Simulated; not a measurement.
Worked calculations on one periodic cell of amorphous alumina (Al₃₂O₄₈): Al32O48, 80 atoms, volume 946.4 Å³, made by a melt-quench on the CHGNet potential and relaxed with DFT. O atoms were pushed apart under 1.9 Å during the dynamics, to hinder bonds among them. It is a model cell: composition and starting density were chosen by hand, and all elements were melted together. These are PBE, scalar-relativistic without spin-orbit coupling (plane waves to 420 eV, PAW) values and carry that method's errors. Sampling: a 2×2×2 Γ-centred mesh; Fermi-Dirac width 0.02 eV; no spin polarisation. Its volume was relaxed, its shape was free, and it stands at a mean pressure of 0.1 GPa with stress components up to 0.1 GPa; the relaxation ran on the zone centre alone. Its density went from a set 2.97 to 2.86 g/cm³. The cell is small and was quenched far faster than a real film, so it is one sample of the glass.

Total energies at the same level (extrapolated to zero smearing): the glass cell -44545.649 eV at 0.1 GPa; corundum, relaxed, -5569.6090 eV for 10 atoms.

How much energy would crystallisation to that phase release at 0 K?

Per atom: -44545.649/80 − (-5569.6090/10) = -556.8206 − (-556.9609) = +0.1403 eV. A formula unit has 5 atoms, so this is 5 × 0.1403 = 0.70 eV, or 68 kJ/mol (1 eV = 96.485 kJ/mol). A more slowly cooled glass would be expected to release less, but one small cell at one level of theory gives no strict bound; no measured value is set beside it.

Count formal charges (Al +3, O -2). What does the count lead one to expect at the Fermi level, and what does the calculation give?

32 × (+3) + 48 × (-2) = 0. The charges balance, so the anion-derived valence states can be full and a gap can open. On this mesh the highest filled and lowest empty level lie 3.30 eV apart; localised defect or tail levels set that (at the zone centre the more localised edge state sits most on one O atom with neighbours Al 1.70 Å, Al 1.72 Å), and the nearest spread-out levels lie 4.0 eV apart.
